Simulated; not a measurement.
The parent structure is K2Te in the anti-fluorite structure (space group Fm-3m, No. 225; a = 8.091 Å). Axes: x, y, z lie along the cube axes.

The values are results of PBEsol (PAW; 420 eV plane waves; spin-orbit coupling left out), not measurements.

Perturbation: every lattice vector is stretched by 3.00 %, atoms relaxed at fixed cell.

Question: Predict the stress tensor and what it implies for the stiffness.

Answer: Stress of the strained cell less that of the base (GPa, compression positive):
```
  -1.04    0.00    0.00
   0.00   -1.04    0.00
   0.00    0.00   -1.04
```

Then B = −ΔP/(ΔV/V₀) with ΔV/V₀ = 0.0927 gives secant stiffness values (nonlinear terms included at this strain): B ≈ 11 GPa.

As a check, the harmonic strain energy −½ V₀ Δσ:ε is 13 meV/atom; the computed energy rise is 14 meV/atom.

No phonon test of stability was made.
